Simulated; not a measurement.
Start from Al$_{2}$CdS$_{4}$ (space group I-4, No. 82; a = 5.5213 Å, c = 10.1538 Å). Axes: x, y, z lie along a, b, c of the conventional cell.

All numbers come from PBEsol, no SOC.

Before the change:

| Property | Result |
|---|---|
| Valley order | Γ 2.82 eV; X (0, 0, 1/2) 3.51 eV; M (1/2, 1/2, 1/2) 3.59 eV |
| Smallest direct gap | 2.87 eV |

Now apply this change: tensor shear ε_xz = +1.20 % (engineering shear γ = 0.0240); the atoms relax in the strained cell.

### Question
What happens to the energy relative to the base, stress, valley order and smallest direct gap?

### Answer
The energy goes up by 1.3 meV/atom; the stress (xx, yy, zz, yz, xz, xy; compression positive) amounts to (0.02, 0.00, 0.00, 0.00, -0.80, -0.01) GPa; the valley order (the lowest conduction-band minima on the path, energy above the VBM, named in the base's zone) goes from Γ 2.82 eV; X (0, 0, 1/2) 3.51 eV; M (1/2, 1/2, 1/2) 3.59 eV to Γ 2.78 eV; X (0, 0, 1/2) 3.47 eV; X (1/2, 1/2, 0) 3.47 eV; M (1/2, 1/2, 1/2) 3.51 eV; the smallest direct gap falls by 0.07 eV to 2.80 eV.

No phonon test of stability was made.
